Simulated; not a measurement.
**Cd, pressure series**

Consider Cd in the hcp (Mg type) structure (space group P6_3/mmc, No. 194; a = 3.016 Å, c = 5.819 Å).

Cell and atoms are relaxed at each pressure.

All numbers come from an electronic-structure code, PBE, PAW, cutoff 420 eV, scalar-relativistic without spin-orbit coupling.

```json
[
 {"change": "base", "c/a ratio": "1.929", "shortest interatomic distance": "3.016 Å"},
 {"change": "pressure −2 GPa", "c/a ratio": "___", "shortest interatomic distance": "___"},
 {"change": "pressure −1 GPa", "c/a ratio": "1.960", "shortest interatomic distance": "3.029 Å"},
 {"change": "pressure 0.9 GPa", "c/a ratio": "1.897", "shortest interatomic distance": "3.010 Å"},
 {"change": "pressure 2.1 GPa", "c/a ratio": "1.836", "shortest interatomic distance": "3.015 Å"},
 {"change": "pressure 4.5 GPa", "c/a ratio": "1.815", "shortest interatomic distance": "2.986 Å"},
 {"change": "pressure 9 GPa", "c/a ratio": "1.791", "shortest interatomic distance": "2.942 Å"},
 {"change": "pressure 15 GPa", "c/a ratio": "1.714", "shortest interatomic distance": "2.925 Å"},
 {"change": "pressure 22.5 GPa", "c/a ratio": "1.671", "shortest interatomic distance": "2.895 Å"},
 {"change": "pressure 30 GPa", "c/a ratio": "1.660", "shortest interatomic distance": "2.859 Å"}
]
```

### Question
What belongs in the blanks?

### Answer

- pressure −2 GPa, c/a ratio: 1.997
- pressure −2 GPa, shortest interatomic distance: 3.046 Å

Load acts through the strain it causes; cell and atoms are relaxed under it. Stability against distortions was not tested. Competing high-pressure phases were not computed.
